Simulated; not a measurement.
```
CELL_PARAMETERS angstrom
      4.31692    -0.09670     0.00000
     -2.24220     3.78691     0.00000
      0.00000     0.00000     5.95543
ATOMIC_POSITIONS crystal
  Te 0.28734 0.00725 0.33465
  Te 0.00380 0.28066 0.66594
  Te 0.70886 0.71209 0.99941
```

No spin polarisation.

The values are results of Kohn–Sham DFT with the PBEsol functional, run with PAW and 420 eV plane waves, spin-orbit coupling left out, earlier PAW set, not measurements. Settings: 13×13×8 k-points, 0.05 eV Fermi–Dirac smearing.

Question: Predict the space group.

Answer: P1 (No. 1).

Question: Predict the pressure (mean of the normal stresses, compression positive).

Answer: 0.1 GPa.

Spin-orbit coupling, missing from the scalar runs, can matter with Te. The cells carry an imposed strain or load. Whether these cells are dynamically stable was not tested. The cell was made from Te (space group P3_121, No. 152; made of chains) by this change: tensor shear ε_xy = −2.24 %. No dispersion term is included in the PBEsol runs.
